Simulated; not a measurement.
## Response to strain in Ta

Consider Ta in the bcc (W type) structure (space group Im-3m, No. 229; relaxed with 0.1 eV smearing).

```
CELL_PARAMETERS angstrom
     -1.66030     1.66030     1.66030
      1.66030    -1.66030     1.66030
      1.66030     1.66030    -1.66030
ATOMIC_POSITIONS crystal
  Ta 0.00000 0.00000 0.00000
```

Cartesian axes are those of the cell as printed.

Strains are applied to the cell and any free atomic positions relax; under biaxial strain the out-of-plane vector relaxes too; under stress the whole cell relaxes.

Computed with PBE/PAW, without spin-orbit coupling, earlier PAW set.

Notes on the quantities. energy relative to the base: free energy F.

| case | energy relative to the base | volume per atom | space group |
|---|---|---|---|
| base | 0 meV/atom | 18.31 Å³ | Im-3m (No. 229) |
| biaxial strain −1.20 %, plane normal [001], relaxed out of plane | +3.9 meV/atom | 18.14 Å³ | I4/mmm (No. 139) |
| biaxial strain −4.13 %, plane normal [110], relaxed out of plane | +60 meV/atom | 17.61 Å³ | Fmmm (No. 69) |
| biaxial strain +3.89 %, plane normal [110], relaxed out of plane | +40 meV/atom | 18.90 Å³ | Fmmm (No. 69) |
| isotropic strain +2.04 % | +39 meV/atom | 19.45 Å³ | Im-3m (No. 229) |
| isotropic strain +2.91 % | +78 meV/atom | 19.95 Å³ | Im-3m (No. 229) |
| uniaxial strain ε_yy = +4.80 % | +31 meV/atom | 19.19 Å³ | I4/mmm (No. 139) |
| uniaxial strain ε_zz = −1.28 % | +2.5 meV/atom | 18.07 Å³ | I4/mmm (No. 139) |
| tensor shear ε_yz = −2.94 % | +14 meV/atom | 18.29 Å³ | Fmmm (No. 69) |
| uniaxial stress, 3 GPa tension along x | ? | ? | I4/mmm (No. 139) |

### Question
Complete the table.

### Answer

- uniaxial stress, 3 GPa tension along x, energy relative to the base: +3.8 meV/atom
- uniaxial stress, 3 GPa tension along x, volume per atom: 18.41 Å³

Stability under load was not tested beyond the relaxation. The final runs are not spin-polarised.
